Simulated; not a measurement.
**ZnSe: thickness series**

Take ZnSe in the zinc blende structure (space group F-43m, No. 216; a = 5.733 Å) as the base. Axes: x, y, z lie along the cube axes.

Free-standing slabs (2 atom(s) a layer) normal to [110] with 15 Å of vacuum; in-plane cell held at bulk.

The values are results of PBE/PAW, scalar-relativistic without spin-orbit coupling, earlier PAW set, not measurements.

Notes on the quantities. excess energy per area of both faces: slab less bulk energy over the cell's area: twice a surface energy.

| variant | thickness between the outermost nuclei | band gap | excess energy per area of both faces |
|---|---|---|---|
| base | – | 1.15 eV | – |
| 1 layer | – | 1.91 eV | – |
| 2 layers | 2.39 Å | 2.40 eV | 0.47 J/m² |
| 3 layers | 4.34 Å | 1.91 eV | 0.68 J/m² |
| 4 layers | 6.44 Å | 1.85 eV | 0.61 J/m² |
| 5 layers | 8.42 Å | 1.72 eV | 0.63 J/m² |
| 6 layers | 10.47 Å | 1.64 eV | 0.62 J/m² |
| 7 layers | 12.49 Å | 1.58 eV | 0.63 J/m² |

The excess energy carries the mismatch between the slab's and the bulk's meshes. Whether these cells are dynamically stable was not tested.
